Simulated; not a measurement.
wurtzite CdS, (0001) cell, strained to CdSe +1.0% (held in plane at the lattice of CdSe strained by +1 %): strain +5.49 and +5.49 % in plane, -4.84 % along the normal after relaxing.

```yaml
crystal:
  lattice:
    - [4.42663, 0.00000, 0.00000]
    - [-2.21332, 3.83357, 0.00000]
    - [0.00000, 0.00000, 6.49860]
  atoms:
    - { symbol: Cd, position: [0.33333, 0.66667, 0.98892] }
    - { symbol: S, position: [0.33333, 0.66667, 0.38708] }
    - { symbol: Cd, position: [0.66667, 0.33333, 0.48892] }
    - { symbol: S, position: [0.66667, 0.33333, 0.88708] }
```

Levels used, each named beside its values: PBE (plane waves to 420 eV, PAW); PBE with spin-orbit coupling (plane waves to 420 eV, PAW); HSE06 (plane waves to 420 eV, PAW); HSE06 with spin-orbit coupling (plane waves to 420 eV, PAW). Geometries and values that name no level are of the first. Values not marked SOC have no spin–orbit coupling; PBE gaps are too small against experiment. Its k-point mesh 9×9×5, Fermi–Dirac width 0.01 eV. HSE06 ran on meshes of its own (6×6×3); its edges and gaps are taken over the mesh and over extra points off it, mostly where PBE has its edges.

All levels ran on one geometry.

| level | mesh | gap (eV) | valence edge over the mean potential (eV) | conduction edge (eV) |
|---|---|---|---|---|
| PBE | 9×9×5 | 0.90 | 0.52 | 1.41 |
| HSE06 | 6×6×3 | (withheld) | (withheld) | (withheld) |
| PBE+SOC | 9×9×5 | 0.89 | 0.52 | 1.41 |
| HSE06+SOC | 6×6×3 | (withheld) | (withheld) | (withheld) |

Q: Some entries are withheld; supply them.

A: 
- HSE06, gap (eV): 1.87
- HSE06, valence edge over the mean potential (eV): -0.11
- HSE06, conduction edge (eV): 1.76
- HSE06+SOC, gap (eV): 1.86
- HSE06+SOC, valence edge over the mean potential (eV): -0.10
- HSE06+SOC, conduction edge (eV): 1.76
